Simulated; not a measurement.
```
CELL_PARAMETERS angstrom
     -0.00179     5.97589     5.96250
      5.97589    -0.00179     5.96250
      5.97410     5.97410     0.00000
ATOMIC_POSITIONS crystal
  In 0.99992 0.00054 0.99977
  Ga 0.99962 0.00041 0.49998
  In 0.99930 0.49930 0.00070
  In 0.99930 0.49930 0.50070
  Ga 0.49989 0.99989 0.00011
  Ga 0.49989 0.99989 0.50011
  Ga 0.50041 0.49962 0.99998
  In 0.50054 0.49992 0.49977
  As 0.13457 0.11521 0.13487
  As 0.13457 0.11521 0.61535
  As 0.14076 0.61957 0.11984
  As 0.11957 0.64076 0.61984
  As 0.61180 0.12947 0.12937
  As 0.62947 0.11180 0.62937
  As 0.61521 0.63457 0.11535
  As 0.61521 0.63457 0.63487
```

The mixing enthalpy is taken against the end members in the zinc blende type, relaxed in the same cell and mesh.

Computed with PBE (plane waves to 420 eV, PAW). Scalar-relativistic, without spin–orbit coupling; PBE gaps are too small against experiment. Its k-point mesh 4×4×4, Fermi–Dirac width 0.01 eV.

Task: Give the composition and order of this alloy cell, and its volume, bond lengths, mixing enthalpy and gap.

Result: A 16-atom cell of (Al,Ga,In)As started in the zinc blende structure, site fractions Al 0.000, Ga 0.500, In 0.500, short-range order -0.17 among the nearest mixed sites (0 is random, a negative value favours unlike neighbours), space group Ima2 at the end, an ordered arrangement that its symmetry holds.
- volume per atom = 26.62 Å³
- As–In bonds = 2.646 Å on average, from 2.628 to 2.677 (16)
- As–Ga bonds = 2.529 Å on average, from 2.480 to 2.557 (16)
- mixing enthalpy per site of the mixed sublattice = 49 meV
- departure of the mean lattice parameter from Vegard's line = under 0.15 %, inside the noise of the relaxations
- PBE gap over the mesh and listed points off it = closed or nearly so
